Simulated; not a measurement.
A structure of Co 3C slid on a slip plane (in a parent form that need not be the stable one; started ferromagnetic) off equilibrium:

```
CELL_PARAMETERS angstrom
      2.49060     0.00000     0.00000
     -1.24530     2.15692     0.00000
      0.00000     1.15036    18.30211
ATOMIC_POSITIONS crystal
  Co 0.00000 0.00000 0.00000
  Co 0.30370 0.60741 0.11111
  Co 0.60741 0.21481 0.22222
  Co 0.91111 0.82222 0.33333
  Co 0.21481 0.42963 0.44444
  Co 0.51852 0.03704 0.55556
  Co 0.82222 0.64444 0.66667
  Co 0.12593 0.25185 0.77778
  Co 0.42963 0.85926 0.88889
```
Starting moments (μB, in the order of the record's atoms Co Co Co Co Co Co Co Co Co): 1.7 1.7 1.7 1.7 1.7 1.7 1.7 1.7 1.7.

Method: PBE (plane waves to 420 eV, PAW). No spin–orbit coupling. Its k-point mesh 27×27×5, Fermi–Dirac width 0.1 eV.

Task: What forces act on the atoms (eV/Å, in the order given)?

Result: 
```tsv
atom	Fx	Fy	Fz
Co1	0.000	0.198	0.050
Co2	0.000	0.028	-0.051
Co3	0.000	-0.003	0.001
Co4	0.000	-0.002	0.003
Co5	0.000	0.000	0.000
Co6	0.000	0.002	-0.003
Co7	0.000	0.003	-0.001
Co8	0.000	-0.028	0.051
Co9	0.000	-0.198	-0.050
```
